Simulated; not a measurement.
**A computed series for MgSe: pressure series**

Base system: MgSe in the rock salt structure (space group Fm-3m, No. 225; a = 5.472 Å).

Cell and atoms are relaxed at each pressure.

All numbers come from plane-wave PAW DFT at the r2SCAN level (unnamed code 500 eV), no spin-orbit coupling.

Notes on the quantities. hole mass: degenerate bands, along [100].

```tsv
change	lattice parameter a	hole mass	band gap	width of the top valence band
base	5.472 Å	0.20, 0.79, 0.79 mₑ (at Γ)	2.48 eV	2.47 eV
pressure −2 GPa	5.531 Å	0.20, 0.82, 0.82 mₑ (at Γ)	2.42 eV	2.38 eV
pressure −1 GPa	?	?	?	?
pressure 0.3 GPa	5.464 Å	0.20, 0.79, 0.79 mₑ (at Γ)	2.49 eV	2.49 eV
pressure 0.7 GPa	5.453 Å	0.20, 0.78, 0.78 mₑ (at Γ)	2.50 eV	2.51 eV
pressure 1.5 GPa	5.433 Å	0.20, 0.77, 0.77 mₑ (at Γ)	2.52 eV	2.54 eV
pressure 3 GPa	5.397 Å	0.21, 0.76, 0.76 mₑ (at Γ)	2.55 eV	2.60 eV
pressure 5 GPa	5.353 Å	0.21, 0.74, 0.74 mₑ (at Γ)	2.59 eV	2.68 eV
pressure 7.5 GPa	5.304 Å	0.21, 0.71, 0.71 mₑ (at Γ)	2.64 eV	2.77 eV
pressure 10 GPa	5.260 Å	0.22, 0.69, 0.69 mₑ (at Γ)	2.68 eV	2.86 eV
```

Task: Some entries are withheld; estimate them.

Result: 
- pressure −1 GPa, lattice parameter a: 5.501 Å
- pressure −1 GPa, hole mass: 0.20, 0.81, 0.81 mₑ (at Γ)
- pressure −1 GPa, band gap: 2.45 eV
- pressure −1 GPa, width of the top valence band: 2.43 eV

Load acts through the strain it causes; cell and atoms are relaxed under it. Effective masses come from finite differences of ±0.01 Å⁻¹. Stability against distortions was not tested. Competing high-pressure phases were not computed.
